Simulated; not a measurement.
Starting geometry of a relaxation of a model of amorphous Au₂₄Cu₁₄Si₈Ag₃, as a machine-learned potential (CHGNet) left it. It is a model cell: composition and starting density were chosen by hand, and all elements were melted together.

```yaml
crystal:
  lattice:
    - [9.26210, 0.00000, 0.00000]
    - [0.00000, 9.26210, 0.00000]
    - [0.00000, 0.00000, 9.26210]
  atoms:
    - { symbol: Au, position: [0.73601, 0.32352, 0.15873] }
    - { symbol: Au, position: [0.52179, 0.21405, 0.95106] }
    - { symbol: Au, position: [0.36887, 0.87069, 0.59969] }
    - { symbol: Au, position: [0.01184, 0.41193, 0.26646] }
    - { symbol: Au, position: [0.22659, 0.86246, 0.32641] }
    - { symbol: Au, position: [0.08830, 0.12269, 0.22892] }
    - { symbol: Au, position: [0.26311, 0.57915, 0.57613] }
    - { symbol: Au, position: [0.45810, 0.10633, 0.39496] }
    - { symbol: Au, position: [0.70030, 0.86613, 0.46602] }
    - { symbol: Au, position: [0.49984, 0.43074, 0.38300] }
    - { symbol: Au, position: [0.52053, 0.67795, 0.79838] }
    - { symbol: Au, position: [0.31884, 0.30330, 0.15675] }
    - { symbol: Au, position: [0.82744, 0.11285, 0.94499] }
    - { symbol: Au, position: [0.80581, 0.51920, 0.93109] }
    - { symbol: Au, position: [0.10619, 0.06432, 0.79962] }
    - { symbol: Au, position: [0.00296, 0.67444, 0.40251] }
    - { symbol: Au, position: [0.58587, 0.40128, 0.70545] }
    - { symbol: Au, position: [0.06619, 0.62855, 0.05727] }
    - { symbol: Au, position: [0.74036, 0.61380, 0.27362] }
    - { symbol: Au, position: [0.88240, 0.88991, 0.18332] }
    - { symbol: Au, position: [0.81043, 0.62129, 0.64048] }
    - { symbol: Au, position: [0.62152, 0.82496, 0.04506] }
    - { symbol: Au, position: [0.31743, 0.44433, 0.86612] }
    - { symbol: Au, position: [0.61179, 0.97441, 0.76499] }
    - { symbol: Cu, position: [0.86325, 0.04787, 0.65240] }
    - { symbol: Cu, position: [0.23338, 0.73599, 0.83528] }
    - { symbol: Cu, position: [0.38596, 0.00921, 0.13125] }
    - { symbol: Cu, position: [0.06862, 0.81670, 0.63648] }
    - { symbol: Cu, position: [0.13124, 0.91566, 0.03784] }
    - { symbol: Cu, position: [0.24119, 0.32350, 0.42851] }
    - { symbol: Cu, position: [0.38308, 0.17421, 0.69010] }
    - { symbol: Cu, position: [0.87111, 0.32434, 0.72282] }
    - { symbol: Cu, position: [0.77571, 0.39389, 0.45801] }
    - { symbol: Cu, position: [0.14397, 0.32671, 0.68259] }
    - { symbol: Cu, position: [0.48748, 0.75639, 0.29520] }
    - { symbol: Cu, position: [0.77997, 0.12277, 0.36903] }
    - { symbol: Cu, position: [0.26528, 0.56912, 0.27495] }
    - { symbol: Cu, position: [0.18856, 0.07654, 0.52409] }
    - { symbol: Si, position: [0.97520, 0.95714, 0.43805] }
    - { symbol: Si, position: [0.63942, 0.17799, 0.58232] }
    - { symbol: Si, position: [0.55153, 0.65071, 0.52607] }
    - { symbol: Si, position: [0.35140, 0.97728, 0.87581] }
    - { symbol: Si, position: [0.32806, 0.74618, 0.08267] }
    - { symbol: Si, position: [0.98933, 0.24775, 0.49186] }
    - { symbol: Si, position: [0.63718, 0.07084, 0.16555] }
    - { symbol: Si, position: [0.04621, 0.56059, 0.76742] }
    - { symbol: Ag, position: [0.89570, 0.82255, 0.87077] }
    - { symbol: Ag, position: [0.04974, 0.32201, 0.97290] }
    - { symbol: Ag, position: [0.51760, 0.52827, 0.08049] }
```

All values below come from PBE, scalar-relativistic without spin-orbit coupling (plane waves to 420 eV, PAW). Sampling: one k-point at (1/4, 1/4, 1/4); Fermi-Dirac width 0.1 eV; no spin polarisation, though the count of electrons is odd. One k-point is coarse where levels lie close to the Fermi energy, as here: forces can move by some tenths of an eV/Å on a denser mesh. The cell may change its volume and shape.

Bonds are counted up to Au-Au 3.36 Å, Au-Cu 3.08 Å, Au-Si 2.90 Å, Au-Ag 3.37 Å, Cu-Cu 3.10 Å, Cu-Si 2.92 Å, Cu-Ag 3.32 Å, Si-Si 2.66 Å, Si-Ag 3.07 Å, Ag-Ag 3.48 Å.

Q: What does the relaxation do?

A: The energy falls by 63 meV/atom in 30 steps, and the largest force component goes from 0.52 to 0.016 eV/Å. The calculation finished and met its thresholds. The volume changes by -0.3 %, to 792.1 Å³ (the energy change holds a step of up to some meV/atom where a fresh plane-wave basis is taken at the new cell). The cell also shears strongly, from a cube to the vectors (9.17, 0.70, 0.48), (0.70, 9.47, 0.66) and (0.48, 0.66, 9.24) Å. Much of this shear may be an artefact of the sampling: the single k-point lies on one diagonal of the cube and treats the four diagonals unequally, which gives a false shear stress in a metal. The atoms' moves and the energy gain may carry part of it too. Stress components of up to 0.015 GPa stay. Mean coordination at one set of cut-offs (metal atoms count anions alone where O, N, F or Cl are present): Au 10.92 to 10.62, Cu 10.57 to 9.93, Si 8.75 to 8.00, Ag 12.00 to 12.00.

Q: Which 12 atoms move most, and how (Å, apart from the cell's own change and a common shift)?

A: 
| atom | dx | dy | dz |
|---|---|---|---|
| Cu27 | -0.82 | 0.70 | -1.59 |
| Au5 | 0.94 | 0.73 | -0.82 |
| Si42 | -0.19 | -0.58 | -0.83 |
| Si41 | 0.90 | 0.11 | -0.48 |
| Au2 | 0.63 | 0.72 | 0.02 |
| Cu35 | -0.38 | -0.85 | 0.12 |
| Au11 | 0.48 | 0.61 | 0.37 |
| Au3 | 0.25 | -0.72 | -0.37 |
| Au9 | 0.24 | 0.12 | 0.80 |
| Au17 | -0.18 | 0.82 | -0.07 |
| Au24 | -0.32 | 0.61 | 0.44 |
| Si40 | -0.30 | 0.62 | 0.35 |
